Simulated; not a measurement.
PtS2 (1×1) on MoTe2 (1×1), started at parallel, shifted by (1/3,2/3) (MoTe2 trigonal-prismatic (1H); PtS2 octahedral (1T); facing atoms over hollows or bridges; layers strained to one cell)

Values marked by level come from PBE+D3(BJ) (plane waves to 420 eV, PAW); PBE+D3(BJ) with spin-orbit coupling (plane waves to 420 eV, PAW); HSE06 (plane waves to 420 eV, PAW). Geometries and values that name no level are of the first. Values not marked SOC have no spin–orbit coupling; the runs are not spin-polarised. Its k-point mesh 9×9×1, Fermi–Dirac width 0.01 eV. HSE06 ran on meshes of its own (9×9×1); its edges and gaps are taken over the mesh and over extra points off it, mostly where PBE has its edges. A dipole correction is on.

| Property | Result |
|---|---|
| gap between facing atomic planes | 2.90 Å |
| step of the vacuum level across the stack (top less bottom) | +0.46 eV |
| in-plane strain of PtS2 against the same sheet relaxed alone | -1.1 % |
| interaction energy of the frozen layers | -31.9 meV/Å² |
| interaction energy without the D3 term at this geometry | +8.7 meV/Å² |
| PBE gap over the mesh and listed points off it | 0.78 eV, indirect (lowest direct gap 0.98 eV) |
| valence and conduction edges under the vacuum level of the lower face | 4.82 and 4.03 eV |
| HSE06 gap at the same geometry | 1.17 eV |
| PBE+SOC gap at the same geometry | 0.67 eV |
| valence and conduction offsets, upper less lower, from the shift of the potential inside the sheets | -1.11 and -0.44 eV |
| pair of offsets from the separate layers' vacuum levels | -1.51 and -0.85 eV |
| alignment | type II (staggered) |

```xyz
6
Lattice="3.5036 0.0000 0.0000 -1.7518 3.0342 0.0000 0.0000 0.0000 27.1800" Properties=species:S:1:pos:R:3 pbc="T T T"
Te     1.7518     1.0114     9.0814
Mo     0.0000     2.0228    10.8991
Te     1.7518     1.0114    12.7090
S      0.0000     0.0000    15.6064
Pt     0.0000     2.0228    16.8562
S      1.7518     1.0114    18.1280
```
